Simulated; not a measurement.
Start from ZnSe in the zinc blende structure (space group F-43m, No. 216; a = 5.633 Å). Axes: x, y, z lie along the cube axes.

Calculations: unnamed code, PBEsol, PAW, cutoff 420 eV, no spin-orbit coupling.

For the base:

* **Valence-band top at Γ**: 0.00, 0.00, 0.00 eV
* **Valley order**: Γ 1.24 eV; L along ⟨111⟩ 2.48 eV

Modification: tensor shear ε_xy = +2.00 % (engineering shear γ = 0.0400); the atoms relax in the strained cell.

Estimate the effect on the valence-band top at Γ and valley order.

The valence-band top at Γ (three highest levels, from the VBM) changes from 0.00, 0.00, 0.00 eV to 0.00, -0.14, -0.24 eV; the valley order (the lowest conduction-band minima on the path, energy above the VBM, named in the base's zone) goes from Γ 1.24 eV; L along ⟨111⟩ 2.48 eV to Γ 1.10 eV; L along [1-1-1] 2.20 eV; L along [111] 2.51 eV; X along [001] 2.54 eV.

The levels and masses belong to the bands next to the band gap. No phonon test of stability was made.
